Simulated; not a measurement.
**What Mo interstitial (started 1.67 Å from the nearest host atom), symmetric start does to Mo**

Take an 8-atom supercell of Mo in the bcc (W type) structure (space group Im-3m, No. 229; a = 3.161 Å) at its relaxed geometry as the base.

It is then changed as follows: one Mo atom is added in an open site, starting 1.67 Å from the nearest host atom, atoms relaxed at fixed cell.

Method: PBE, no SOC, earlier PAW set. k-mesh 8×8×8 (Γ-centred); smearing 0.05 eV (Fermi–Dirac).

The largest displacement of a host atom from its site in the perfect cell comes out as 0.58 Å and the final site of the added atom is 8 Mo at 2.14–2.64 Å.

Cost of the whole job for the changed cell (relaxation, final SCF and bands): roughly 26 core-minutes.

The cell is small, so the values are those of an ordered compound at a high defect concentration; dilute-limit values will differ. The defect started on the symmetric site and kept its symmetry, so it may sit on a saddle. All final runs are without spin polarisation. The defect cell is not spin-polarised.
